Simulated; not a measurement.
Inside the gap of an insulator the Bloch states are evanescent, with a wavenumber k + iκ along the transport direction.

Consider the following.

```
Mg2Si
1.0
    4.48280     0.00000     0.00000
   -2.24140     3.88222     0.00000
    2.24140     1.29407     3.66019
Mg Si
2 1
Direct
  0.50000   0.75000   0.75000
  0.50000   0.25000   0.25000
  0.00000   0.00000   0.00000
```

The cell is taken as given.

Transport runs along the normal of the first two printed cell vectors, the (111) plane of the conventional cell.

The gap is the functional's own. No spin-orbit coupling. Mid-gap values are those at the computed energy nearest the middle.

Question: Give the band gap and the smallest decay constant κ at mid-gap that the program with r2SCAN yields.

Answer: Gap 0.45 eV on a 10×10×10 mesh; κ = 0.075 1/Å, at the zone centre.
